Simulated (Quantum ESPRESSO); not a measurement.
Output of a Quantum ESPRESSO run (abridged):

```
     G-vector sticks info
     --------------------
     sticks:   dense  smooth     PW     G-vecs:    dense   smooth      PW
     Sum         805     805    241                21159    21159    3393

     bravais-lattice index     =            4
     lattice parameter (alat)  =       5.8685  a.u.
     unit-cell volume          =     199.3816 (a.u.)^3
     number of atoms/cell      =            3
     number of atomic types    =            2
     number of electrons       =        16.00
     number of Kohn-Sham states=           12
     kinetic-energy cutoff     =      85.0000  Ry
     charge density cutoff     =     340.0000  Ry
     scf convergence threshold =      1.0E-10
     mixing beta               =       0.5000
     number of iterations used =            8  plain     mixing
     Exchange-correlation= PBESOL
                           (   1   4  10   8   0   0   0)

     crystal axes: (cart. coord. in units of alat)
               a(1) = (   1.000000   0.000000   0.000000 )
               a(2) = (  -0.500000   0.866025   0.000000 )
               a(3) = (   0.000000   0.000000   1.139158 )

     reciprocal axes: (cart. coord. in units 2 pi/alat)
               b(1) = (  1.000000  0.577350 -0.000000 )
               b(2) = (  0.000000  1.154701  0.000000 )
               b(3) = (  0.000000 -0.000000  0.877841 )

     ./Mg.upf
     Pseudo is Norm-conserving, Zval = 10.0
     Using radial grid of 1510 points,  4 beta functions with:

     ./B.upf
     Pseudo is Norm-conserving + core correction, Zval =  3.0
     Using radial grid of 1534 points,  4 beta functions with:

     atomic species   valence    mass     pseudopotential
     Mg               10.00    24.30500     Mg( 1.00)
     B                 3.00    10.81000     B ( 1.00)

     12 Sym. Ops. (no inversion) found

     point group C_6v (6mm)
     there are  6 classes
   Cartesian axes

     site n.     atom                  positions (alat units)
         1        Mg     tau(   1) = (   0.0000000   0.0000000   0.0161009  )
         2        B      tau(   2) = (   0.0000000   0.5773503   0.5695792  )
         3        B      tau(   3) = (   0.5000000   0.2886751   0.5695792  )

   Crystallographic axes

     site n.     atom                  positions (cryst. coord.)
         1        Mg     tau(   1) = (  0.0000000  0.0000000  0.0141340  )
         2        B      tau(   2) = (  0.3333333  0.6666667  0.5000000  )
         3        B      tau(   3) = (  0.6666667  0.3333333  0.5000000  )

     number of k points=    40  Fermi-Dirac smearing, width (Ry)=  0.0073
                       cart. coord. in units 2pi/alat
        k(    1) = (   0.0000000   0.0000000   0.0000000), wk =   0.0044643
        k(    2) = (   0.0000000   0.0000000   0.1254059), wk =   0.0089286
        k(    3) = (   0.0000000   0.0000000   0.2508117), wk =   0.0089286
   [... 37 lines left out ...]

     Dense  grid:    21159 G-vectors     FFT dimensions: (  36,  36,  40)

     Initial potential from superposition of free atoms

     starting charge      15.9987, renormalised to      16.0000

     Self-consistent Calculation

     iteration #  1     ecut=    85.00 Ry     beta= 0.50
     Davidson diagonalization with overlap

---- Real-time Memory Report at c_bands before calling an iterative solver
            69 MiB given to the printing process from OS
            38 MiB allocation reported by mallinfo(arena+hblkhd)
------------------
     ethr =  1.00E-02,  avg # of iterations =  4.1

     total energy              =    -130.32998014 Ry
     estimated scf accuracy    <       0.29813154 Ry

     iteration #  2     ecut=    85.00 Ry     beta= 0.50
     Davidson diagonalization with overlap

---- Real-time Memory Report at c_bands before calling an iterative solver
            79 MiB given to the printing process from OS
            45 MiB allocation reported by mallinfo(arena+hblkhd)
------------------
     ethr =  1.86E-03,  avg # of iterations =  2.3

     total energy              =    -130.38476941 Ry
     estimated scf accuracy    <       0.00317803 Ry

     iteration #  3     ecut=    85.00 Ry     beta= 0.50
     Davidson diagonalization with overlap

---- Real-time Memory Report at c_bands before calling an iterative solver
            79 MiB given to the printing process from OS
            46 MiB allocation reported by mallinfo(arena+hblkhd)
------------------
     ethr =  1.99E-05,  avg # of iterations =  6.8

     total energy              =    -130.38531761 Ry
     estimated scf accuracy    <       0.00080389 Ry

   [... 4 blocks of this kind left out ...]

     iteration #  8     ecut=    85.00 Ry     beta= 0.50
     Davidson diagonalization with overlap

---- Real-time Memory Report at c_bands before calling an iterative solver
            83 MiB given to the printing process from OS
            49 MiB allocation reported by mallinfo(arena+hblkhd)
------------------
     ethr =  1.66E-10,  avg # of iterations =  3.4

     total energy              =    -130.38539045 Ry
     estimated scf accuracy    <       0.00000002 Ry

     iteration #  9     ecut=    85.00 Ry     beta= 0.50
     Davidson diagonalization with overlap

---- Real-time Memory Report at c_bands before calling an iterative solver
            83 MiB given to the printing process from OS
            50 MiB allocation reported by mallinfo(arena+hblkhd)
------------------
     ethr =  1.44E-10,  avg # of iterations =  2.0

     End of self-consistent calculation

          k = 0.0000 0.0000 0.0000 (  2617 PWs)   bands (ev):

   -65.9573 -32.9248 -32.9248 -32.9088  -3.3708   6.0565   9.2927   9.2927
    10.5641  15.1173  15.1173  16.8095

     occupation numbers
     1.0000   1.0000   1.0000   1.0000   1.0000   1.0000   0.0299   0.0299
     0.0000   0.0000   0.0000   0.0000

          k = 0.0000 0.0000 0.1254 (  2641 PWs)   bands (ev):

   -65.9573 -32.9247 -32.9247 -32.9101  -3.1971   4.8637   9.3579   9.3579
    12.1655  15.1807  15.1807  16.7950

     occupation numbers
     1.0000   1.0000   1.0000   1.0000   1.0000   1.0000   0.0158   0.0158
     0.0000   0.0000   0.0000   0.0000

   [... 38 blocks of this kind left out ...]

     the Fermi energy is     8.9447 ev

!    total energy              =    -130.38539045 Ry
     estimated scf accuracy    <          9.7E-11 Ry
     smearing contrib. (-TS)   =      -0.00192536 Ry
     internal energy E=F+TS    =    -130.38346509 Ry

     The total energy is F=E-TS. E is the sum of the following terms:
     one-electron contribution =     -77.30946255 Ry
     hartree contribution      =      40.84647273 Ry
     xc contribution           =     -20.51156727 Ry
     ewald contribution        =     -73.40890800 Ry

     convergence has been achieved in   9 iterations

     Forces acting on atoms (cartesian axes, Ry/au):

     atom    1 type  1   force =     0.00000000    0.00000000   -0.01169630
     atom    2 type  2   force =     0.00000000    0.00000000    0.00584815
     atom    3 type  2   force =     0.00000000    0.00000000    0.00584815

     Total force =     0.014325     Total SCF correction =     0.000008

          total   stress  (Ry/bohr**3)                   (kbar)     P=      -50.45
  -0.00037348   0.00000000   0.00000000          -54.94        0.00        0.00
   0.00000000  -0.00037348   0.00000000            0.00      -54.94        0.00
   0.00000000   0.00000000  -0.00028183            0.00        0.00      -41.46

   JOB DONE.
```

**Question.** What input produced this log?

**Answer.** Other spellings and defaults could give the same log, and not every line can be read from it. The input that was run (DFT, PBEsol, plane waves, PseudoDojo standard norm-conserving (PBESOL) pseudopotentials):

```fortran
&CONTROL
  calculation = 'scf'
  prefix = 'scf'
  outdir = './work'
  pseudo_dir = './'
  verbosity = 'high'
  tprnfor = .true.
  tstress = .true.
/
&SYSTEM
  ibrav = 4
  celldm(1) = 5.86845044
  celldm(3) = 1.1391584893
  nat = 3
  ntyp = 2
  ecutwfc = 85
  occupations = 'smearing'
  smearing = 'fd'
  degauss = 0.0073499
/
&ELECTRONS
  conv_thr = 1.0d-10
  mixing_beta = 0.5
/
ATOMIC_SPECIES
Mg    24.3050  Mg.upf
B     10.8100  B.upf
ATOMIC_POSITIONS {angstrom}
Mg    0.00000000    0.00000000    0.05000044
B     0.00000000    1.79293253    1.76880000
B     1.55272512    0.89646627    1.76880000
K_POINTS {automatic}
8 8 7  0 0 0
```

The starting cell has typed, rounded lattice constants, without a prior relaxation at this level. Its lattice was rescaled by up to half a per cent. One atom was moved a little off its site on purpose. With a pressure of about -5 GPa the cell is away from its equilibrium volume at this level.
